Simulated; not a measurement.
Step 2 of the relaxation of B on the Si site in ordered Si7Ge alloy, charge −1: positions (Å) and forces (eV/Å). Computed with PBE, PAW (plane waves to 420 eV). 2×2×2 shifted k-points, no spin polarisation. The relaxation began from the geometry relaxed at the charge before, with small random moves.

```
64
Lattice="11.0023 0.0000 0.0000 0.0000 11.0023 0.0000 0.0000 0.0000 11.0023" Properties=species:S:1:pos:R:3:forces:R:3 pbc="T T T"
Ge     0.1619     0.1474     0.1489    0.0351    0.0469    0.0612
Si     0.1595     2.6113     2.6046    0.1188   -0.1828    0.0402
B      1.4166     1.4025     1.4109   -0.2163    0.1089   -0.1207
Si     1.3860     4.0685     4.0714   -0.0261    0.0456   -0.0926
Si     2.5955     0.1709     2.5912    0.1340   -0.1577    0.0999
Si     2.5956     2.5990     0.1554    0.0937   -0.0075    0.0650
Si     4.0671     1.3792     4.0564   -0.0604    0.0086    0.0808
Si     4.0685     4.0594     1.3755    0.0166   -0.0201    0.0180
Ge     0.0051    -0.0043     5.4883   -0.0393    0.0298    0.0333
Si     0.0047     2.7445     8.2668    0.0667    0.0340   -0.0049
Si     1.3953     1.3845     6.8929    0.0059    0.0661   -0.0027
Si     1.4183     4.0600     9.6633   -0.1038   -0.0003   -0.0290
Si     2.7582     0.0080     8.2719   -0.0164   -0.0923   -0.0838
Si     2.7493     2.7546     5.4877    0.0896   -0.0851    0.0722
Si     4.0625     1.4111     9.6630    0.0547    0.0160    0.0263
Si     4.1135     4.1068     6.8940   -0.0402   -0.0091   -0.0082
Ge     0.0070     5.4923     0.0038    0.0211   -0.0308   -0.0066
Si     0.0021     8.2717     2.7492    0.0687   -0.0755    0.0231
Si     1.3986     6.8944     1.3964   -0.0129    0.0312   -0.0145
Si     1.4104     9.6685     4.0575    0.0478   -0.0353   -0.0217
Si     2.7636     5.4897     2.7471   -0.0545    0.0027    0.0493
Si     2.7529     8.2707     0.0028    0.0258   -0.1326   -0.0234
Si     4.1133     6.8959     4.1047   -0.0306    0.0141    0.0226
Si     4.0594     9.6585     1.4077    0.0104    0.0766    0.0450
Ge     0.0115     5.4836     5.4868   -0.0106   -0.0190   -0.0220
Si     0.0086     8.2639     8.2686    0.0359    0.0226    0.0255
Si     1.3979     6.8896     6.8929    0.0004    0.0242    0.0149
Si     1.3836     9.6524     9.6555   -0.0450    0.0355   -0.0345
Si     2.7508     5.4809     8.2744    0.0291   -0.0084   -0.0136
Si     2.7478     8.2742     5.4838    0.0103    0.0107   -0.0465
Si     4.1117     6.8933     9.6143   -0.0204    0.0241    0.0413
Si     4.1117     9.6165     6.8942   -0.0361    0.0105    0.0241
Ge     5.4923    -0.0059     0.0000    0.0078    0.0324   -0.0140
Si     5.4958     2.7482     2.7575    0.0407    0.0481   -0.0860
Si     6.8950     1.3875     1.3916   -0.0102    0.0397   -0.0068
Si     6.9039     4.1049     4.1102   -0.0238    0.0001   -0.0106
Si     8.2608     0.0013     2.7522    0.0796   -0.0454   -0.0330
Si     8.2755     2.7457     0.0039   -0.0173   -0.0149    0.0157
Si     9.6602     1.4060     4.0631    0.0715   -0.0057   -0.0639
Si     9.6766     4.0529     1.4139   -0.1267    0.1151   -0.0664
Ge     5.4814     0.0048     5.4788    0.0022    0.0068   -0.0193
Si     5.4888     2.7436     8.2683   -0.0156   -0.0175    0.0478
Si     6.8956     1.3866     6.8885   -0.0047    0.0313   -0.0091
Si     6.8976     4.1002     9.6204   -0.0103    0.0130   -0.0068
Si     8.2720     0.0031     8.2637    0.0649    0.0019    0.0488
Si     8.2806     2.7390     5.4810   -0.0251    0.0446    0.0549
Si     9.6661     1.3688     9.6575   -0.0593   -0.0043   -0.0141
Si     9.6222     4.1017     6.8960   -0.0335    0.0039   -0.0197
Ge     5.4865     5.4834     0.0091    0.0104   -0.0271   -0.0134
Si     5.4862     8.2723     2.7450   -0.0006   -0.0135   -0.0380
Si     6.9031     6.8898     1.3940   -0.0458    0.0372   -0.0131
Si     6.8936     9.6115     4.1058    0.0073    0.0204    0.0197
Si     8.2785     5.4811     2.7471    0.0566   -0.0558   -0.0182
Si     8.2771     8.2704     0.0061    0.0349   -0.0227    0.0023
Si     9.6236     6.8921     4.1038   -0.0296    0.0170    0.0308
Si     9.6669     9.6580     1.3735   -0.0993    0.0486    0.0101
Ge     5.5036     5.5008     5.4980    0.0241   -0.0090    0.0105
Si     5.5066     8.2548     8.2547    0.0166   -0.0297   -0.0266
Si     6.8973     6.8889     6.8928   -0.0146    0.0288    0.0086
Si     6.9044     9.6133     9.6144   -0.0445    0.0049   -0.0010
Si     8.2527     5.4942     8.2542    0.0383    0.0022   -0.0002
Si     8.2567     8.2510     5.4998    0.0057   -0.0325   -0.0109
Si     9.6194     6.8888     9.6137   -0.0336    0.0093    0.0104
Si     9.6203     9.6088     6.8931   -0.0178    0.0212   -0.0064
```

The cell's energy here lies 0.014 eV above the relaxed end, reached after 4 steps.
